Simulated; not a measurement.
Start from ZnGeP₂ in the chalcopyrite structure (space group I-42d, No. 122; a = 5.374 Å, c = 10.625 Å). Axes: x, y, z lie along a, b, c of the conventional cell.

Calculations: LDA/PAW, without spin-orbit coupling.

The change: the cell is compressed by 1.50 % along x with no lateral relaxation; the atoms relax in the strained cell.

Task: Predict the stress tensor and what it implies for the stiffness.

Result: Stress of the strained cell less that of the base (GPa, compression positive):
```
   2.13    0.00    0.00
   0.00    1.01    0.00
   0.00    0.00    1.02
```

Then −Δσ_ii/ε with ε = -0.0150 gives secant stiffness values (nonlinear terms included at this strain): C11 ≈ 142 GPa, C12 ≈ 67 GPa and C13 ≈ 68 GPa.

Whether these cells are dynamically stable was not tested.
